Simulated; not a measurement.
# The (111) surface of rock-salt BaO in its 1x1 cell (cut with top plane O, bottom plane O), relaxed from an ideal cut (the real face may reconstruct), outermost plane spacing 1.61 Å in the ideal cut (one of several cuts of this face), with 1 O a cell over the bulk's ratio, from a spin-polarised start

The numbers are results of PBE (plane waves to 420 eV, PAW), not measurements.

Set-up: 9 atoms, Ba4O5, 12.9 Å thick at the start; mesh 8x8x1; 0.025 eV smearing; dipole correction on; all atoms relaxed; start symmetry kept, larger cells not searched; spin-polarised from one start with parallel moments (other orders not tried), ending with about 2.0 μB a cell, a value that depends on the mesh; orders that need a larger cell were not tried, no spin-orbit, no U. The slab shows no gap over 0.04 eV on its mesh.

The work function of the top face is 6.27 eV and the ionisation potential (bulk valence edge below the top vacuum level) is 5.65 eV. The energy released by relaxation is 1.43 eV and the cost is around 6 core-minutes (rough).
